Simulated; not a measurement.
Base system: ZrS$_{2}$ in the CdI2 type structure (space group P-3m1, No. 164; a = 3.6348 Å, c = 5.7197 Å; layered, stacked along the Cartesian z axis). Axes: x lies along a and z along c of the hexagonal cell.

Modification: uniaxial strain ε_yy = +4.32 %, all other strain components held at zero; the atoms relax in the strained cell.

Levels (PAW): PBE-D3(BJ) (420 eV, scalar-relativistic without spin-orbit coupling); r2SCAN (500 eV, without spin-orbit coupling); HSE06 (420 eV, no spin-orbit coupling); PBE+SOC (420 eV, spin-orbit coupling included).

One geometry, relaxed with PBE-D3(BJ), under each level:

The valence-band top lists the three highest levels at Γ (Kramers pairs under SOC), from the VBM.

```json
[
 {"level": "PBE-D3(BJ)", "band gap": "0.74 eV", "lowest conduction level above the VBM at special points": "M₂ 0.74 eV; L₂ 0.85 eV; V₂ 0.94 eV; Y₂ 0.97 eV", "valence-band top at Γ": "0.00, -0.24, -0.47 eV"},
 {"level": "r2SCAN", "band gap": "1.03 eV", "lowest conduction level above the VBM at special points": "M₂ 1.03 eV; L₂ 1.16 eV; V₂ 1.24 eV; Y₂ 1.26 eV", "valence-band top at Γ": "–"},
 {"level": "HSE06", "band gap": "?", "lowest conduction level above the VBM at special points": "?", "valence-band top at Γ": "–"},
 {"level": "PBE+SOC", "band gap": "0.73 eV", "lowest conduction level above the VBM at special points": "M₂ 0.73 eV; L₂ 0.85 eV; V₂ 0.94 eV; Y₂ 0.97 eV", "valence-band top at Γ": "0.00, -0.24, -0.49 eV"}
]
```

Question: Give the withheld HSE06 results. Under HSE06 the levels were read only at Γ, M₂, L₂ and V₂, not at Y₂.

Answer: 
- HSE06, band gap: 1.51 eV
- HSE06, lowest conduction level above the VBM at special points: M₂ 1.51 eV; L₂ 1.64 eV; V₂ 1.71 eV; Γ 2.01 eV

Single points use the geometry relaxed with PBE-D3(BJ). HSE06 gaps are upper bounds (no full band path). The spin-orbit shifts are approximate. Whether these cells are dynamically stable was not tested. Labels are those of the standard path for the cell's own space group.
